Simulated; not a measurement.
AlSb, response to strain

Base system: AlSb in the zinc blende structure (space group F-43m, No. 216; a = 6.1772 Å). Axes: x, y, z lie along the cube axes.

Strains are applied to the cell and any free atomic positions relax; under biaxial strain the out-of-plane vector relaxes too.

Calculations: plane-wave PAW DFT at the r2SCAN level (unnamed code 500 eV), scalar-relativistic without spin-orbit coupling.

Notes on the quantities. pressure: mean of the normal stresses, compression positive.

```csv
change,pressure,gap character,band gap
base,0.00 GPa,"indirect, Γ → Γ–X (85 % along)",1.51 eV
"biaxial strain +1.14 %, plane normal [001], relaxed out of plane",[?],"indirect, Γ → Γ–M (85 % along)",1.34 eV
"biaxial strain −2.92 %, plane normal [110], relaxed out of plane",[?],"indirect, Γ → X",0.93 eV
"biaxial strain −3.06 %, plane normal [111], relaxed out of plane",2.79 GPa,"indirect, Γ → F",1.16 eV
isotropic strain −1.22 %,2.23 GPa,–,1.45 eV
isotropic strain +1.55 %,-2.32 GPa,"indirect, Γ → L",1.55 eV
uniaxial strain ε_xx = −2.93 %,1.75 GPa,"indirect, Γ → Γ–M (85 % along)",1.23 eV
uniaxial strain ε_xx = +0.85 %,-0.46 GPa,"indirect, Γ → Γ–X (85 % along)",1.48 eV
uniaxial strain ε_yy = +1.82 %,-0.97 GPa,"indirect, Γ → Γ–X (85 % along)",1.45 eV
uniaxial strain ε_zz = −1.04 %,[?],"indirect, Γ → Γ–M (85 % along)",1.41 eV
```

Complete the table.


- biaxial strain +1.14 %, plane normal [001], relaxed out of plane, pressure: -0.65 GPa
- biaxial strain −2.92 %, plane normal [110], relaxed out of plane, pressure: 2.36 GPa
- uniaxial strain ε_zz = −1.04 %, pressure: 0.60 GPa

With Sb present, leaving out spin-orbit coupling can change the band edges. Whether these cells are dynamically stable was not tested. Labels are those of the standard path for the cell's own space group.
